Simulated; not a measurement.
The reference is KCl in the rock salt structure (space group Fm-3m, No. 225; a = 6.3814 Å). Axes: x, y, z lie along the cube axes.

Level of theory: PBE (PAW, scalar-relativistic without spin-orbit coupling).

Strains are applied to the cell and any free atomic positions relax.

One change was made to it. Results:

```tsv
quantity	base	after
valence-band top at Γ (three highest levels, from the VBM)	0.00, 0.00, 0.00 eV	0.00, -0.01, -0.01 eV
energy relative to the base (free energy F)	0 meV/atom	+0.4 meV/atom
```

### Question
What was done to the base?
A. uniaxial strain ε_zz = −3.00 %
B. uniaxial strain ε_zz = −1.00 %
C. uniaxial strain ε_zz = −2.00 %
D. uniaxial strain ε_zz = +2.50 %
E. uniaxial strain ε_zz = −2.50 %

### Answer
B, uniaxial strain ε_zz = −1.00 %. For comparison, the energy relative to the base in the other runs: uniaxial strain ε_zz = −2.00 % gives +1.6 meV/atom; uniaxial strain ε_zz = +2.50 % gives +2.0 meV/atom; uniaxial strain ε_zz = −2.50 % gives +2.6 meV/atom; uniaxial strain ε_zz = −3.00 % gives +3.8 meV/atom.

The levels and masses belong to the bands next to the band gap. Whether these cells are dynamically stable was not tested.
